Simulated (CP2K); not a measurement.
# Several settings converged on a (001) slab of Zr (cut from a parent of space group no. 194; 2 atoms in the cell)

```yaml
crystal:
  lattice:
    - [3.24615, 0.00000, 0.00000]
    - [-1.62308, 2.81125, 0.00000]
    - [0.00000, 0.00000, 16.58780]
  atoms:
    - { symbol: Zr, position: [0.66667, 0.33333, 0.42200] }
    - { symbol: Zr, position: [0.33333, 0.66667, 0.57800] }
```

Base method: PBE, GPW, DZVP-MOLOPT-SR-GTH basis, GTH-PBE potentials (GTH_POTENTIALS) (CP2K).

Base settings: CUTOFF = 500 Ry; REL_CUTOFF = 50 Ry; SMEAR/METHOD = FERMI_DIRAC; ELECTRONIC_TEMPERATURE = 1160.45 K; KPOINTS/SCHEME = MONKHORST-PACK 5 5 1; XC_FUNCTIONAL = PBE; Zr/BASIS_SET = DZVP-MOLOPT-SR-GTH-q12; Zr/POTENTIAL = GTH-PBE-q12; METHOD = GPW; EPS_DEFAULT = 1e-10.

Core times come from one kind of shared machine, to one figure; runs under 30 s give none.

**The vacuum**

The mesh stays at the base's, so the ladder's end is converged at best in this setting alone.

Only quantities that move along the ladder and can be compared are tabulated; forces are left out, as grid noise moves with the cell.

| vacuum between outermost atoms (Å) | free energy less the last step's (meV/atom) | core time / last (rough) |
|---|---|---|
| 3.0 | -779.38 | 0.8 |
| 4.0 | -264.41 | 0.5 |
| 5.0 | -58.94 | 0.5 |
| 6.0 | -2.54 | 0.5 |
| 7.0 | 5.96 | 0.4 |
| 8.0 | 3.15 | 0.4 |
| 10.0 | 0.88 | 0.5 |
| 12.0 | 0.11 | 0.4 |
| 14.0 | 0.00 | 0.7 |
| 17.0 | -0.01 | 0.7 |
| 20.0 | 0.00 | 0.9 |
| 25.0 | 0.00 | 0.7 |
| 30.0 | 0.00 | 1 |

Smallest vacuum between outermost atoms (Å) that holds the free energy within 2 meV/atom of the last step, with all finer ones: 10.0; the step before is off by 3.2 meV/atom.

**The k-point mesh**

Moved along: GAMMA_CENTERED.

Only quantities that move along the ladder and can be compared are tabulated.

| KPOINTS/SCHEME | free energy less the last step's (meV/atom) | largest difference of a force vector from the last step's (eV/Å) |
|---|---|---|
| MONKHORST-PACK 2 2 1 | -890.70 | 2.617 |
| MONKHORST-PACK 3 3 1 | 131.75 | 0.235 |
| MONKHORST-PACK 4 4 1 | 30.74 | 0.286 |
| MONKHORST-PACK 5 5 1 | -46.83 | 0.069 |
| MONKHORST-PACK 6 6 1 | 3.41 | 0.085 |
| MONKHORST-PACK 7 7 1 | 14.37 | 0.012 |
| MONKHORST-PACK 9 9 1 | -4.29 | 0.013 |
| MONKHORST-PACK 10 10 1 | 2.36 | 0.010 |
| MONKHORST-PACK 12 12 1 | -1.33 | 0.004 |
| MONKHORST-PACK 14 14 1 | 0.82 | 0.001 |
| MONKHORST-PACK 16 16 1 | -0.42 | 0.001 |
| MONKHORST-PACK 19 19 1 | -0.15 | 0.001 |
| MONKHORST-PACK 22 22 1 | 0.00 | 0.001 |
| MONKHORST-PACK 26 26 1 | -0.01 | 0.000 |
| MONKHORST-PACK 30 30 1 | 0.00 | 0.000 |

Coarsest KPOINTS/SCHEME that holds the forces within 0.005 eV/Å of the last step, with all finer ones: MONKHORST-PACK 12 12 1; the step before is off by 0.010 eV/Å.

Coarsest KPOINTS/SCHEME that holds the free energy within 0.5 meV/atom of the last step, with all finer ones: MONKHORST-PACK 16 16 1; the step before is off by 0.82 meV/atom.

On the base run: the starting cell has typed, rounded lattice constants, without a prior relaxation at this level. The slab is cut from that crystal, and its faces are unrelaxed. Its lattice was rescaled by up to half a per cent. Values carry the incompleteness of an atom-centred basis. Without a gap this mesh is coarse (it stands for a supercell whose shortest in-plane vector is 16 Å).

Left out of this page: 1 run of the series outside the window shown, repeating another row's setting, or not comparable.
